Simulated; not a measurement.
Starting geometry of a relaxation of a model of amorphous C95H4 on diamond (001), as a machine-learned potential (CHGNet) left it. It is a model cell: composition and starting density were chosen by hand.

```
CELL_PARAMETERS angstrom
      7.57640     0.00000     0.00000
      0.00000     7.57640     0.00000
      0.00000     0.00000    24.53143
ATOMIC_POSITIONS crystal
  C  0.98712 0.99570 0.01650
  C  0.98205 0.33050 0.01534
  C  0.98132 0.66136 0.01473
  C  0.35533 0.99860 0.01182
  C  0.35021 0.32990 0.01690
  C  0.35620 0.66258 0.01282
  C  0.66726 0.99760 0.01028
  C  0.67165 0.32856 0.01325
  C  0.66817 0.66146 0.00988
  C  0.00238 0.16167 0.04824
  C  0.99974 0.49606 0.04780
  C  0.00282 0.83035 0.04798
  C  0.33191 0.16243 0.04758
  C  0.33097 0.49765 0.04785
  C  0.33428 0.83037 0.04553
  C  0.66736 0.16098 0.04966
  C  0.66819 0.49712 0.04913
  C  0.66606 0.83007 0.04793
  C  0.16737 0.16199 0.08456
  C  0.16595 0.49774 0.08431
  C  0.16934 0.83010 0.08357
  C  0.50025 0.16198 0.08577
  C  0.50056 0.49760 0.08569
  C  0.50044 0.83032 0.08466
  C  0.83269 0.16184 0.08635
  C  0.83227 0.49722 0.08606
  C  0.83167 0.83004 0.08561
  C  0.16627 0.99567 0.12051
  C  0.16595 0.32985 0.12053
  C  0.16618 0.66437 0.12062
  C  0.49928 0.99556 0.12163
  C  0.49956 0.32987 0.12169
  C  0.49952 0.66453 0.12169
  C  0.83128 0.99557 0.12221
  C  0.83142 0.32988 0.12211
  C  0.83123 0.66392 0.12219
  C  0.99923 0.99603 0.15769
  C  0.99920 0.32980 0.15772
  C  0.99913 0.66418 0.15793
  C  0.33151 0.99630 0.15752
  C  0.33156 0.32990 0.15750
  C  0.33161 0.66400 0.15776
  C  0.66436 0.99625 0.15842
  C  0.66463 0.32983 0.15844
  C  0.66446 0.66397 0.15869
  C  0.99814 0.16293 0.19404
  C  0.99810 0.49638 0.19421
  C  0.99799 0.83082 0.19445
  C  0.33058 0.16308 0.19379
  C  0.33056 0.49634 0.19392
  C  0.33046 0.83095 0.19417
  C  0.66346 0.16298 0.19454
  C  0.66333 0.49628 0.19472
  C  0.66344 0.83098 0.19495
  C  0.16443 0.16315 0.23027
  C  0.16441 0.49581 0.23046
  C  0.16432 0.83155 0.23067
  C  0.49568 0.16280 0.23052
  C  0.49544 0.49554 0.23071
  C  0.49553 0.83175 0.23091
  C  0.83037 0.16309 0.23043
  C  0.83028 0.49594 0.23063
  C  0.83032 0.83162 0.23087
  C  0.16421 0.99889 0.26722
  C  0.16361 0.32804 0.26685
  C  0.16349 0.66368 0.26621
  C  0.49472 0.99891 0.26765
  C  0.49376 0.32736 0.26710
  C  0.49354 0.66377 0.26632
  C  0.82976 0.99891 0.26743
  C  0.82874 0.32810 0.26699
  C  0.82826 0.66385 0.26648
  C  0.99800 0.00101 0.30352
  C  0.99661 0.32850 0.30292
  C  0.99636 0.66463 0.30188
  C  0.32823 0.99903 0.30475
  C  0.32780 0.32642 0.30424
  C  0.32801 0.66347 0.30312
  C  0.66139 0.99871 0.30398
  C  0.65955 0.32690 0.30335
  C  0.65844 0.66310 0.30234
  C  0.99857 0.16642 0.34209
  C  0.99231 0.49576 0.33707
  C  0.99830 0.83393 0.33793
  C  0.32697 0.16262 0.34373
  C  0.32517 0.49358 0.33883
  C  0.32874 0.83187 0.33995
  C  0.66260 0.16327 0.34241
  C  0.65308 0.49417 0.33784
  C  0.65907 0.83006 0.33863
  C  0.15941 0.16930 0.38227
  C  0.15736 0.49810 0.37358
  C  0.16292 0.83447 0.37612
  C  0.49546 0.15658 0.38035
  C  0.48906 0.49205 0.37642
  C  0.49590 0.82393 0.37715
  C  0.83380 0.16917 0.37823
  C  0.81828 0.49929 0.37176
  C  0.82810 0.82943 0.37260
  C  0.98520 0.22700 0.73581
  C  0.42584 0.44323 0.63686
  C  0.49112 0.37464 0.92919
  C  0.13474 0.45943 0.57574
  C  0.09991 0.46366 0.63252
  C  0.56465 0.93351 0.81883
  C  0.83765 0.53529 0.74178
  C  0.84497 0.99883 0.97539
  C  0.97577 0.64350 0.43905
  C  0.85501 0.70964 0.71943
  C  0.90101 0.16274 0.88838
  C  0.26297 0.50266 0.65911
  C  0.49393 0.03809 0.91415
  C  0.49297 0.66019 0.97622
  C  0.48089 0.06295 0.78656
  C  0.80880 0.32732 0.53297
  C  0.34839 0.97540 0.45763
  C  0.29980 0.26700 0.50318
  C  0.82030 0.34722 0.41355
  C  0.93419 0.83687 0.88813
  C  0.24162 0.65028 0.79990
  C  0.45939 0.02679 0.73050
  C  0.41494 0.22730 0.80989
  C  0.48376 0.57750 0.92055
  C  0.51609 0.21687 0.89529
  C  0.92523 0.40413 0.71539
  C  0.74232 0.87033 0.49208
  C  0.22978 0.98049 0.66293
  C  0.94454 0.80618 0.48191
  C  0.72743 0.33188 0.58743
  C  0.50602 0.98474 0.41770
  C  0.89978 0.31757 0.85034
  C  0.72420 0.52322 0.79207
  C  0.71486 0.83898 0.72813
  C  0.93378 0.43256 0.50858
  C  0.93876 0.68310 0.85081
  C  0.83930 0.99535 0.41182
  C  0.56617 0.24371 0.57794
  C  0.49460 0.33035 0.98309
  C  0.83882 0.82896 0.94080
  C  0.41630 0.33652 0.59087
  C  0.66613 0.94170 0.54241
  C  0.30503 0.96135 0.56084
  C  0.17326 0.19100 0.74948
  C  0.32248 0.79867 0.48171
  C  0.32534 0.66238 0.44369
  C  0.99714 0.96564 0.44704
  C  0.31559 0.33950 0.45169
  C  0.29482 0.10028 0.70860
  C  0.53943 0.56252 0.77478
  C  0.35961 0.96358 0.61927
  C  0.56937 0.12061 0.53050
  C  0.75074 0.42692 0.63734
  C  0.73754 0.36674 0.82999
  C  0.06227 0.73458 0.52622
  C  0.48613 0.32703 0.41608
  C  0.91880 0.99706 0.86108
  C  0.83338 0.66300 0.40214
  C  0.84422 0.67730 0.97964
  C  0.15572 0.66288 0.40920
  C  0.55748 0.28318 0.84281
  C  0.79675 0.68585 0.81733
  C  0.68477 0.95905 0.44619
  C  0.49145 0.00351 0.97432
  C  0.66480 0.87768 0.59532
  C  0.58219 0.46592 0.66821
  C  0.15335 0.35075 0.41708
  C  0.72337 0.85214 0.79050
  C  0.41715 0.61981 0.81587
  C  0.23060 0.81780 0.53280
  C  0.37383 0.08426 0.51257
  C  0.86633 0.99351 0.80236
  C  0.47223 0.65435 0.40874
  C  0.09322 0.56899 0.83163
  C  0.26900 0.34913 0.55606
  C  0.53832 0.92299 0.63677
  C  0.85833 0.16620 0.94270
  C  0.16588 0.99555 0.41957
  C  0.50975 0.88665 0.87193
  C  0.07773 0.38881 0.82721
  C  0.65686 0.32396 0.44747
  C  0.07770 0.88303 0.67196
  C  0.31085 0.58569 0.70841
  C  0.90381 0.10780 0.76475
  C  0.97366 0.42897 0.44954
  C  0.84391 0.31591 0.97991
  C  0.68464 0.24767 0.49647
  C  0.57772 0.92174 0.69815
  C  0.03051 0.55954 0.53964
  C  0.93161 0.44019 0.65812
  C  0.19506 0.67433 0.74272
  C  0.49390 0.54338 0.72034
  C  0.46982 0.68224 0.87447
  C  0.22519 0.26743 0.79781
  C  0.04208 0.76346 0.71410
  H  0.35618 0.21036 0.68584
  H  0.76637 0.78349 0.60698
  H  0.69989 0.82724 0.92613
  H  0.96714 0.91443 0.64531
```

These are PBE, scalar-relativistic without spin-orbit coupling (plane waves to 420 eV, PAW) values and carry that method's errors. Sampling: a 2×2×1 Γ-centred mesh; Fermi-Dirac width 0.05 eV; no spin polarisation. The cell may change along c alone.

Neighbours within C-C 1.78 Å, C-H 1.28 Å, H-H 0.90 Å count as bonded.

Task: What does the relaxation do?

Result: The energy falls by 31 meV/atom in 18 steps, and the largest force component goes from 4.09 to 0.013 eV/Å. The run converged. The volume changes by +0.2 %, to 1410.3 Å³ (the energy change holds a step of up to some meV/atom where a fresh plane-wave basis is taken at the new cell). Stress components of up to 4.1 GPa stay. Mean coordination at one set of cut-offs (metal atoms count anions alone where O, N, F or Cl are present; crystal and film together): C 3.57 to 3.57, H 1.00 to 1.00. A later run seeded with moments kept them and lay lower, so this end isn't the lowest state found.

Task: Which 12 atoms move most, and how (Å, apart from the cell's own change and a common shift)?

Result: 
| atom | dx | dy | dz |
|---|---|---|---|
| H198 | 0.52 | -0.65 | -0.38 |
| C128 | -0.03 | 0.45 | 0.27 |
| C163 | -0.06 | 0.43 | 0.01 |
| C138 | -0.06 | -0.37 | -0.04 |
| C108 | 0.11 | -0.28 | -0.13 |
| H196 | -0.26 | -0.12 | -0.04 |
| C147 | 0.05 | 0.27 | -0.02 |
| C145 | 0.06 | -0.24 | 0.07 |
| H195 | -0.17 | 0.19 | 0.01 |
| C4 | -0.22 | 0.04 | 0.05 |
| C126 | 0.04 | 0.20 | 0.11 |
| C184 | 0.08 | -0.17 | -0.09 |
